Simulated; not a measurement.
## Element substitutions in LuAlO3

The reference is LuAlO$_{3}$ (space group P6_3/mmc, No. 194; a cell from a computed database, its experimental status unchecked).

LuAlO3 is modelled in the hexagonal space group P6₃/mmc (No. 194), Pearson symbol hP10. Cell: a = 3.3661 Å, b = 3.3661 Å, c = 11.4733 Å, α = 90.00°, β = 90.00°, γ = 120.00°. Lu on 2a is coordinated by 6 O at 2.205 Å and 2 O at 2.868 Å. Al on 2c sees 2 O at 1.828 Å and 3 O at 1.943 Å (trigonal bipyramidal). O1 on 4f sees 1 Al at 1.828 Å and 3 Lu at 2.205 Å (tetrahedral). O2 on 2b is coordinated by 3 Al at 1.943 Å and 2 Lu at 2.868 Å (trigonal bipyramidal). (Neighbours: up to the widest gap in distance over summed covalent radii, below 1.35, at either atom; cation-cation and far metal-metal contacts left out.)

Each row replaces one element on all its sites; cell and atoms are relaxed.

Method: plane-wave PAW DFT at the PBEsol level (unnamed code 420 eV), no spin-orbit coupling.

```
change   c/a ratio  shortest interatomic distance  band gap
-------  ---------  -----------------------------  --------
base         3.409                       182.8 pm   3.41 eV
Lu → Ta      4.321                       173.8 pm      zero
O → N        3.530                       190.9 pm      zero
Al → Tl      3.386                       212.1 pm   0.64 eV
```

Spin-orbit coupling, missing from the scalar runs, can matter with Tl. Stability against distortions was not tested. As relaxed here, TaAlO3, LuAlN3 and LuTlO3 are hypothetical phases, not in the database extracts checked. No Hubbard U is applied, and correlation can decide whether such a compound is a metal. All final runs are without spin polarisation. TaAlO3 changed shape or symmetry markedly on relaxing and may have left the parent's structure type.
